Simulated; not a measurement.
Input for (Si)6/(Ge)6 zinc blende (001) superlattice on Si -3.0%:

Input:
```yaml
crystal:
  lattice:
    - [3.752970959, 0.0, 0.0]
    - [0.0, 3.752970959, 0.0]
    - [0.0, 0.0, 34.993674038]
  atoms:
    - { symbol: Si, position: [0.0, 0.0, -0.000014353] }
    - { symbol: Si, position: [0.5, 0.0, 0.039762491] }
    - { symbol: Si, position: [0.5, 0.5, 0.079717698] }
    - { symbol: Si, position: [0.0, 0.5, 0.11965955] }
    - { symbol: Si, position: [0.0, 0.0, 0.159590362] }
    - { symbol: Si, position: [0.5, 0.0, 0.199516537] }
    - { symbol: Si, position: [0.5, 0.5, 0.239442422] }
    - { symbol: Si, position: [0.0, 0.5, 0.279368597] }
    - { symbol: Si, position: [0.0, 0.0, 0.319299409] }
    - { symbol: Si, position: [0.5, 0.0, 0.359241261] }
    - { symbol: Si, position: [0.5, 0.5, 0.399196467] }
    - { symbol: Si, position: [0.0, 0.5, 0.438973312] }
    - { symbol: Ge, position: [0.0, 0.0, 0.480466875] }
    - { symbol: Ge, position: [0.5, 0.0, 0.523956435] }
    - { symbol: Ge, position: [0.5, 0.5, 0.567320626] }
    - { symbol: Ge, position: [0.0, 0.5, 0.610766441] }
    - { symbol: Ge, position: [0.0, 0.0, 0.654246094] }
    - { symbol: Ge, position: [0.5, 0.0, 0.697740081] }
    - { symbol: Ge, position: [0.5, 0.5, 0.741218877] }
    - { symbol: Ge, position: [0.0, 0.5, 0.784712864] }
    - { symbol: Ge, position: [0.0, 0.0, 0.828192518] }
    - { symbol: Ge, position: [0.5, 0.0, 0.871638332] }
    - { symbol: Ge, position: [0.5, 0.5, 0.915002523] }
    - { symbol: Ge, position: [0.0, 0.5, 0.958492083] }
basis:
  ecutwfc: 500
  ecutrho_ratio: 4
  xc_grid: 4
kpoints:
  mp_grid: { grid: [8, 8, 1] }
hamiltonian:
  xc: r2scan
  dispersion: none
  pseudopotentials: { kind: paw }
scf:
  n_extra_bands: 17
  occupations: { method: fermi_dirac, width: 0.01 }
  convergence: { dr2_threshold: 0.000000001 }
output:
  eigenstates:
    kpoints:
      - [0, 0, 0]
      - [0, 0, 0.5]
      - [0.5, 0.5, 0]
      - [0.5, 0, 0]
      - [0, 0.5, 0]
    e_range: [-4, 6]
    localisation: true
  eigenvalues: true
```

These are r2SCAN (plane waves to 500 eV, PAW) values and carry that method's errors. Scalar-relativistic, without spin–orbit coupling. Its k-point mesh 8×8×1, Fermi–Dirac width 0.01 eV.

### Question
What does the end of the output print (band table and long remarks left out, numbers rounded to eight decimals)?

### Answer
```
SCF converged after 13 iterations
Free energy (F): -59302.194500 eV
Harris-Foulkes:  -59302.194500 eV  (|F-HF|=1.09e-10)
Internal energy: -59302.192811 eV  (E = F + TS)
E sigma→0 (E₀):  -59302.193656 eV
Entropy (-TS):   -0.001689 eV (-0.070 meV/atom)
Fermi energy:    8.248749 eV
--- Per-component energies (eV) ---
  E_band       = -1870.819799
  E_kinetic    = 1832.605244
  E_local      = -145171.272386  (includes V_loc(G=0)·N_el)
  E_nonlocal   = 5345.649233
  E_hartree    = 70707.871805
  E_xc         = -1454.662603
  E_vxc        = -1421.881405  (∫ρ·V_xc dr)
  E_paw        = -30645.558230  (= ΣΔE_a)
  E_vpaw       = -3941.048705  (= ΣTr[D̂ρ^β])
  E_aug_tail   = 0.000251  (compensation charges beyond the density's cutoff)
  E_vtau       = 69.384891  (kinetic-family band-sum trace: ∫τ·v_τ [+ j·A + Jᵃ·Aᵃ] dr)
  E_ewald      = 40097.120259
  E_core_change = -13.946385  (= ΣΔE_core)
  E_smearing   = -0.001689  (= −TS)
  E_closure    = 0.000000  (closes the sum)
  Σ components = -59302.194500   (vs F -59302.194500, Δ=0.00e0)
```

Cost: very roughly 4 core-minutes.
